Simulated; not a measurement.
ZrSe2 under a change: uniaxial strain ε_zz = −1.00 %

Consider ZrSe2 in the CdI2 type structure (space group P-3m1, No. 164; a = 3.6598 Å, c = 5.8412 Å; layered, stacked along the Cartesian z axis; relaxed with 0.1 eV smearing). Axes: x lies along a and z along c of the hexagonal cell.

Perturbation: uniaxial strain ε_zz = −1.00 %, all other strain components held at zero, atoms relaxed at fixed cell.

Level of theory: PBEsol-D3(BJ), PAW, 420 eV (without spin-orbit coupling). Settings: 18×18×10 k-points, 0.1 eV Fermi–Dirac smearing.

The space group remains P-3m1 (No. 164) and the shortest interatomic distance drops by 0.0030 Å (2.655 Å → 2.653 Å). The energy rises by 0.6 meV/atom and the pressure (mean of the normal stresses, compression positive) goes from zero to 0.4 GPa. The band gap stays zero and the largest internal atomic displacement amounts to 0.011 Å. The stress (xx, yy, zz, yz, xz, xy; compression positive) amounts to (0.2, 0.2, 0.9, 0.0, 0.0, 0.0) GPa.

Cost of the whole job for the changed cell (relaxation, final SCF and bands): very roughly 2.3 core-minutes.

Stability against distortions was not tested. The final runs are not spin-polarised. A zero or small gap of ZrSe2 can be the functional's error rather than a property of the material.
